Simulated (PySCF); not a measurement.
PySCF 2.14.0, HF/def2-svp, cosx_no_pjs: perfluoro-THF (FC1(F)OC(F)(F)C(F)(F)C1(F)F), 13 atoms. The geometry is a generated start, not checked to be a minimum at this level.

```python
import time
import numpy
from pyscf import lib
from pyscf import gto, scf, dft, mp, cc, sgx
lib.logger.TIMER_LEVEL = 4
t0 = time.perf_counter()

mol = gto.M(
    atom='''
F      2.37320000     0.72160000    -0.20420000
C      1.31280000     0.12110000     0.32450000
F      1.76820000    -0.73110000     1.25150000
O      0.48360000     1.05560000     0.90170000
C     -0.84160000     0.90720000     0.55840000
F     -1.59890000     0.95360000     1.64850000
F     -1.23100000     1.91480000    -0.23220000
C     -0.97160000    -0.45350000    -0.20050000
F     -1.90590000    -0.42350000    -1.15180000
F     -1.28290000    -1.43570000     0.65900000
C      0.46780000    -0.64660000    -0.74390000
F      0.59580000    -0.05920000    -1.94410000
F      0.83040000    -1.92420000    -0.86690000
''',
    basis='def2-svp',
    max_memory=4000,
    verbose=4,
)
mf = scf.RHF(mol)
mf = sgx.sgx_fit(mf, pjs=False)
mf.with_df.dfj = True
mf.chkfile = None
mf.kernel()
print('SCF converged:', mf.converged)
print('E(SCF) = %.10f' % mf.e_tot)
print('basis functions:', mol.nao_nr())
print('integrals held in memory:', getattr(mf, '_eri', None) is not None)
t1 = time.perf_counter()
print('wall of the SCF part: %.3f s' % (t1 - t0))
print('run ended')
```

```bash
OMP_NUM_THREADS=32 OPENBLAS_NUM_THREADS=1 python -u run.py
```

The program reports basis functions: 182, grid points: 45600.

Hardware: AMD EPYC (Zen 5), 96 cores on 1 socket, no SMT, 12 L3 cache groups.

On 32 threads, 1 BLAS thread this takes 3.4 s. Times are wall-clock medians of two to five runs, from launch to exit, with nothing else on the machine. Unless noted, each process is bound to its own block of adjacent cores. The times hold for this build (conda-forge: OpenMP (GNU), OpenBLAS with its own threads, libcint, Libxc). Scratch files lie in a memory file system.

Question: Speed this job up; the result has to stay within 1.0 meV/atom in energy. Keep to 32 cores.

Answer: This is not unique; one that fits is going from two_electron_scheme = COSX exchange (sgx_fit, pjs=False) with fitted J to two_electron_scheme = exact four-centre integrals, one of the fastest among the values tried that keep the result.

```diff
-mf = sgx.sgx_fit(mf, pjs=False)
-mf.with_df.dfj = True
```

Time: 3.4 s to 1.1 s (3.2× as fast). These two results differ by: energy 0.63 meV/atom. Others tried: two_electron_scheme = exact four-centre integrals, mol.max_memory = 200000 MB, mf.with_df.grids_level_i = not set, mf.with_df.grids_level_f = not set (1.1 s); two_electron_scheme = density fitting of J alone, exact K, mf.with_df.grids_level_i = not set, mf.with_df.grids_level_f = not set (1.4 s); two_electron_scheme = COSX exchange (sgx_fit, pjs) with fitted J, mf.with_df.grids_level_i = 1, mf.with_df.grids_level_f = 1 (2.4 s); two_electron_scheme = COSX exchange (sgx_fit, pjs) with fitted J, mf.with_df.grids_level_i = 2 (default), mf.with_df.grids_level_f = 2 (default) (3.4 s); two_electron_scheme = COSX exchange (sgx_fit, pjs) with fitted J, mf.with_df.grids_level_i = 1, mf.with_df.grids_level_f = 3 (4.3 s); two_electron_scheme = exact four-centre integrals, mol.max_memory = 500 MB, mf.with_df.grids_level_i = not set, mf.with_df.grids_level_f = not set (5.7 s); two_electron_scheme = COSX exchange (sgx_fit, pjs) with fitted J, mf.with_df.grids_level_i = 1, mf.with_df.grids_level_f = 4 (5.9 s). Launch, exit and the like take 0.74 s of the 1.1 s.
